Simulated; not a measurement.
The starting structures come from a database of crystals and need not be the phases stable at ambient conditions.

 Where the default PAW files enter, the runs use the earlier of the program's two default sets.

Here is the system:

```xyz
16
Lattice="5.2366 0.0000 0.0000 0.0000 7.8992 0.0000 0.0000 0.0000 5.2366" Properties=species:S:1:pos:R:3 pbc="T T T"
W      2.6183     6.1877     0.0000
W      0.0000     5.6610     2.6183
W      0.0000     1.7114     2.6183
W      2.6183     2.2381     0.0000
O      3.6811     1.9748     1.5555
O      1.0628     1.9748     1.0628
O      1.5555     1.9748     3.6811
O      4.1738     1.9748     4.1738
O      4.1738     5.9244     1.0628
O      1.5555     5.9244     1.5555
O      1.0628     5.9244     4.1738
O      3.6811     5.9244     3.6811
O      2.6183     0.0459     0.0000
O      0.0000     3.9037     2.6183
O      0.0000     7.8533     2.6183
O      2.6183     3.9955     0.0000
```

Space group of this cell: P4/ncc. The cell is taken as given; by PBEsol its mean pressure is -1.7 GPa.

All values below come from PBEsol (plane waves, PAW).

The current runs along the normal of the first two printed vectors; no spin-orbit coupling. Scaled by the factor s: both lengths across the current (ions clamped). Meshes 6×4×6 and 6×4 across the current in all rows.

```csv
s,mean pressure (GPa),slowest mid-gap decay constant κ (1/Å)
0.98,8.8,0.139
1.00,-1.7,0.131
1.02,-10.2,?
```

Q: Take the slope of the slowest mid-gap decay constant κ against ln s from the two given rows, extrapolate to s = 1.02, and say what the run there gives.

A: Slope = (0.139 − 0.131) / ln 0.98 = -0.396 1/Å. The line gives 0.131 + (-0.396) × ln 1.02 = 0.123 1/Å. The run gives 0.124 1/Å, which agrees with the line within the rounding of the given values.
